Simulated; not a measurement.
Take a 24-atom supercell of InCuS2 in the chalcopyrite structure (space group I-42d, No. 122; a = 5.4832 Å, c = 11.0438 Å) at its relaxed geometry as the base.

Method: PBEsol, scalar-relativistic without spin-orbit coupling.

For the base:

| Property | Value |
|---|---|
| Mean distance from the defect site to its nearest host atoms | 2.49 Å |
| Pressure | 0.0 GPa |

Perturbation: a neutral Tl on a In site, atoms relaxed at fixed cell, starting from a slightly rattled geometry.

Tabulated Pauling electronegativity and covalent radius: In 1.78, 1.42 Å; Tl 1.62, 1.45 Å.

Problem. What does the calculation give for the mean distance from the defect site to its nearest host atoms after the change?

Solution. The mean distance from the defect site to its nearest host atoms goes up by 0.076 Å (2.49 Å → 2.56 Å).

Problem. What happens to the largest displacement of a host atom from its site in the perfect cell?

Solution. The largest displacement of a host atom from its site in the perfect cell comes out as 0.08 Å.

Problem. What does the calculation give for the pressure after the change?

Solution. The pressure goes from zero to 0.6 GPa.

In so small a cell the defect repeats every few ångströms: this is an ordered compound, not a dilute defect. The final runs are not spin-polarised. The defect cell is not spin-polarised.
